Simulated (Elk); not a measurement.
Worked example: self-consistent single point of CoGa (P4mm, 2 atoms in the cell) in Elk.

Computed with PBE, all-electron FP-LAPW, Elk's shipped species files, default APW+lo basis (Elk 10.2.4).

```xyz
2
Lattice="2.8886 0.0000 0.0000 0.0000 2.8886 0.0000 0.0000 0.0000 2.8886" Properties=species:S:1:pos:R:3 pbc="T T T"
Ga     1.4443     1.4443     1.4943
Co     0.0000     0.0000     0.0000
```

Reference input (self-consistent single point, DFT, PBE, all-electron FP-LAPW, Elk's shipped species files, default APW+lo basis): xctype = 20; swidth = 0.00367493 Ha; ngridk = 5 5 5; rmtscf = 0.91; maxscl = 100. This run's input differs from it in these lines:

```diff
@@ -11,2 +11,8 @@
   0.00367493
+
+epspot
+  3.7e-16
+
+epsengy
+  3.7e-14
```

Output, abridged:

```
│ Self-consistent loop started │
│ Loop number : 1 │
 total energy                :     -3346.05923177
│ Loop number : 2 │
 total energy                :     -3345.59417597
RMS change in Kohn-Sham potential (target) :   0.4299981467     (  0.3700000000E-15)
Absolute change in total energy (target)   :   0.4650557930     (  0.3700000000E-13)
│ Loop number : 3 │
 total energy                :     -3345.57753186
RMS change in Kohn-Sham potential (target) :   0.4098512081     (  0.3700000000E-15)
Absolute change in total energy (target)   :   0.1329080641     (  0.3700000000E-13)
│ Loop number : 4 │
   [... lines left out ...]
Absolute change in total energy (target)   :   0.1977023203E-06 (  0.3700000000E-13)
│ Loop number : 98 │
 total energy                :     -3337.73680915
RMS change in Kohn-Sham potential (target) :   0.9257280987E-09 (  0.3700000000E-15)
Absolute change in total energy (target)   :   0.1948656063E-06 (  0.3700000000E-13)
│ Loop number : 99 │
 total energy                :     -3337.73680914
RMS change in Kohn-Sham potential (target) :   0.9587231602E-09 (  0.3700000000E-15)
Absolute change in total energy (target)   :   0.5147148840E-07 (  0.3700000000E-13)
│ Loop number : 100 │
Reached self-consistent loops maximum

Energies :
 Fermi                       :     0.350474048059
 total energy                :     -3337.73680914

Density of states at Fermi energy :    25.04177656
 (states/Hartree/unit cell)

Estimated indirect band gap :   0.2184052213E-01
 from k-point     18 to k-point      6
Estimated direct band gap   :   0.3191432105E-01
 at k-point      3

Charges :
 core                        :    30.00000000
 valence                     :    28.00000000
 interstitial                :    2.889698065
 muffin-tins (core leakage)
  species :    1 (Ga)
   atom    1                 :    29.30897251     (  0.2355861991E-02)
  species :    2 (Co)
   atom    1                 :    25.80132942     (  0.1492394105E-02)
 total in muffin-tins        :    55.11030194
 total calculated charge     :    57.99125532
 total charge                :    58.00000000
 error                       :   0.8744683269E-02

│ Self-consistent loop stopped │
```

The run ended unconverged after 100 iterations, because the two thresholds lie below the numerical noise of the loop. The total energy itself had settled to about 1e-7 Ha. CoGa is a metal: the printed band gaps are only spacings between levels on the coarse 5 × 5 × 5 k-mesh, not real gaps.

The starting cell has typed, rounded lattice constants, without a prior relaxation at this level. Its lattice was rescaled by up to half a per cent. One atom was moved a little off its site on purpose. Values depend on the basis (sphere radii, cutoffs, local orbitals), which need not be converged.

Cost on one core of a shared machine: roughly 40 s.
